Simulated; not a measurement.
The starting structures come from a database of crystals and need not be the phases stable at ambient conditions.

By PBEsol, the system below comes out a metal.

Consider the following.

```
CELL_PARAMETERS angstrom
      3.08334     0.00000     0.00000
      0.00000     3.08334     0.00000
      0.00000     0.00000     3.08334
ATOMIC_POSITIONS crystal
  Sb 0.00000 0.00000 0.00000
```

Space group of this cell: Pm-3m, simple cubic. The cell is taken as given; by PBEsol its mean pressure is -1.3 GPa.

The current runs along the normal of the first two printed vectors, the (001) plane. All runs by the program, plane waves and PAW, without spin-orbit coupling; the base is PBEsol. G/A is the ballistic conductance of the perfect crystal per area across the current, sampled on 30 × 30 wavevectors. Differences of one unit in its last digit may be sampling noise and show no trend by themselves.

| run | mean pressure (GPa) | G/A, both spins (10¹⁵ S/m²) |
|---|---|---|
| base | -1.3 | 0.92 |
| all lengths scaled by 0.98 | 2.6 | 0.96 |
| all lengths scaled by 1.02 | -4.2 | 0.89 |
| lengths across the current scaled by 0.98, ions clamped | 1.2 | ___ |
| lengths across the current scaled by 1.02, ions clamped | -3.3 | ___ |
| lengths along the current scaled by 0.97, ions clamped | 0.6 | 0.96 |
| lengths along the current scaled by 1.03, ions clamped | -2.8 | ___ |

Task: Some entries are withheld; supply them.

Result: 
- lengths across the current scaled by 0.98, ions clamped, G/A, both spins (10¹⁵ S/m²): 0.93
- lengths across the current scaled by 1.02, ions clamped, G/A, both spins (10¹⁵ S/m²): 0.91
- lengths along the current scaled by 1.03, ions clamped, G/A, both spins (10¹⁵ S/m²): 0.91
